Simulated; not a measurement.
The reference is ZrO2 (space group P4_2/nmc, No. 137; a = 3.621 Å, c = 5.284 Å). Axes: x, y, z lie along a, b, c of the conventional cell.

All numbers come from plane-wave PAW DFT at the PBE level (unnamed code 420 eV), scalar-relativistic without spin-orbit coupling, earlier PAW set.

Before the change:

| Property | Value |
|---|---|
| Electron mass | 2.3 mₑ along c, 0.61 mₑ across (at Γ) |

Modification: tensor shear ε_xz = +0.40 % (engineering shear γ = 0.0080), atoms relaxed at fixed cell.

**Question.** What does the calculation give for the electron mass after the change?

**Answer.** The electron mass becomes 2.3 mₑ along z, 0.61 mₑ across (at Γ) (base: 2.3 mₑ along c, 0.61 mₑ across (at Γ)).

**Question.** What happens to the stress?

**Answer.** The stress (xx, yy, zz, yz, xz, xy; compression positive) amounts to (0.05, 0.01, 0.03, 0.00, -0.07, 0.00) GPa.

The levels and masses belong to the bands next to the band gap. The cells carry an imposed strain or load. Masses are band curvatures over ±0.01 Å⁻¹ around the edge. Stability against distortions was not tested. This is not the structure that ZrO2 has at room temperature and ambient pressure.
